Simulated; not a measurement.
The reference is BeS in the zinc blende structure (space group F-43m, No. 216).

```xyz
2
Lattice="0.0000 2.4190 2.4190 2.4190 0.0000 2.4190 2.4190 2.4190 0.0000" Properties=species:S:1:pos:R:3 pbc="T T T"
Be     0.0000     0.0000     0.0000
S      1.2095     1.2095     1.2095
```

Cartesian axes are those of the cell as printed.

Level of theory: PBEsol, no SOC.

The change: the cell is compressed by 2.50 % along z with no lateral relaxation; the atoms relax in the strained cell.

### Question
What does the calculation give for the stress after the change?

### Answer
The stress (xx, yy, zz, yz, xz, xy; compression positive) amounts to (1.79, 1.79, 4.11, 0.00, 0.00, 0.00) GPa.

No phonon test of stability was made.
